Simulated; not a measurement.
The reference is GaN in the zinc blende structure (space group F-43m, No. 216; a = 4.5488 Å). Axes: x, y, z lie along the cube axes.

One thing is altered: the cell is stretched by 0.53 % along x with no lateral relaxation, atoms relaxed at fixed cell.

Levels (PAW, earlier PAW set): PBE (420 eV, spin-orbit coupling left out); r2SCAN (500 eV, scalar-relativistic without spin-orbit coupling); HSE06 (420 eV, scalar-relativistic without spin-orbit coupling); PBE+SOC (420 eV, spin-orbit coupling included); HSE06+SOC (420 eV, spin-orbit coupling included).

One geometry, relaxed with PBE, under each level:

The valence-band top lists the three highest levels at Γ (Kramers pairs under SOC), from the VBM.

```csv
level,band gap,lowest conduction level above the VBM at special points,valence-band top at Γ,electron mass,pressure
PBE,1.50 eV,Γ 1.50 eV; X 3.33 eV; M 3.36 eV; N 4.41 eV,"0.00, 0.00, -0.02 eV",0.14 mₑ (at Γ),-8.9 kbar
r2SCAN,1.90 eV,Γ 1.90 eV; X 3.74 eV; M 3.77 eV; N 4.94 eV,–,0.15 mₑ (at Γ),-70.0 kbar
HSE06,[?],[?],–,–,–
PBE+SOC,1.50 eV,Γ 1.50 eV; X 3.32 eV; M 3.35 eV; N 4.40 eV,"0.00, -0.01, -0.03 eV",0.14 mₑ (at Γ),-9.1 kbar
HSE06+SOC,[?],[?],[?],–,–
```

Give the withheld HSE06 and HSE06+SOC results.


- HSE06, band gap: 2.70 eV
- HSE06, lowest conduction level above the VBM at special points: Γ 2.70 eV; X 4.40 eV; M 4.44 eV
- HSE06+SOC, band gap: 2.70 eV
- HSE06+SOC, lowest conduction level above the VBM at special points: Γ 2.70 eV; X 4.40 eV; M 4.43 eV
- HSE06+SOC, valence-band top at Γ: 0.00, -0.01, -0.04 eV

Single points use the geometry relaxed with PBE. Their cutoffs differ, which shifts pressures a little. Differences between runs with and without spin-orbit coupling are approximate. The cells carry an imposed strain or load. Effective masses come from finite differences of ±0.01 Å⁻¹. No phonon test of stability was made. This is not the structure that GaN has at room temperature and ambient pressure. Labels are those of the standard path for the cell's own space group.
